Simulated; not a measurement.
Subject: the formation energy of ZnSe (Imm2) from the elements. Reaction: Se (P3₁21) + Zn (hcp) → ZnSe (Imm2). The sign is products less reactants. The value is per atom of the solid.

ZnSe (Imm2), 4 atoms in the cell, strained: lattice held at the given values, k-point mesh 5×8×7 on the run's own vectors.
```
CELL_PARAMETERS angstrom
      5.54950     0.00000     0.00000
      0.00000     3.92409     0.00000
      0.00000     0.00000     4.09346
ATOMIC_POSITIONS crystal
  Zn 0.99589 0.00000 0.00000
  Se 0.25411 0.50000 0.00000
  Zn 0.49589 0.50000 0.50000
  Se 0.75411 0.00000 0.50000
```

Se (P3₁21), 3 atoms in the cell, k-point mesh 12×12×8 on the run's own vectors. Conventional cell: a = 4.0658 Å, b = 4.0658 Å, c = 5.1300 Å, α = 90.00°, β = 90.00°, γ = 120.00°.

Zn (hcp, P6₃/mmc), 2 atoms in the cell, k-point mesh 30×30×12 on the run's own vectors. Conventional cell: a = 2.6180 Å, b = 2.6180 Å, c = 4.8038 Å, α = 90.00°, β = 90.00°, γ = 120.00°.

All numbers come from an electronic-structure code, plane waves with PAW, its PAW set soft_1, cutoff 420 eV, 500 eV for r2SCAN. The structures are at rest with PBE+D3(BJ), within the held lattices; other levels are single points on them. HSE06 runs on coarser k-point meshes, mended by the PBE difference between the two meshes. Some cells are metallic or hold partly filled levels, where a hybrid on a coarse mesh is less sure. Neutral cells; Fermi-Dirac smearing of at most 0.10 eV in the solids, energies taken to zero width. The lattices are those relaxed with PBE+D3(BJ) or held as stated, so at other levels the solids can be strained, which adds to the spread. A dispersion term (D3(BJ), or D4 for r2SCAN) was computed beside these levels and is taken off wherever the name lacks it. Static lattices, no vibrational contributions.

Question: Give the value at the level PBE.

Answer: -0.72 eV/atom, for Se (P3₁21) + Zn (hcp) → ZnSe (Imm2).

Question: What do the other levels give, and how wide is the spread?

Answer: 
| Functional | value (eV/atom) | less PBE |
|---|---|---|
| PBE+D3(BJ) | -0.65 | 0.07 |
| r2SCAN | -0.86 | -0.14 |
| HSE06 | -0.91 | -0.19 |

The levels shown span 0.26 eV/atom, from HSE06 (-0.91) to PBE+D3(BJ) (-0.65).
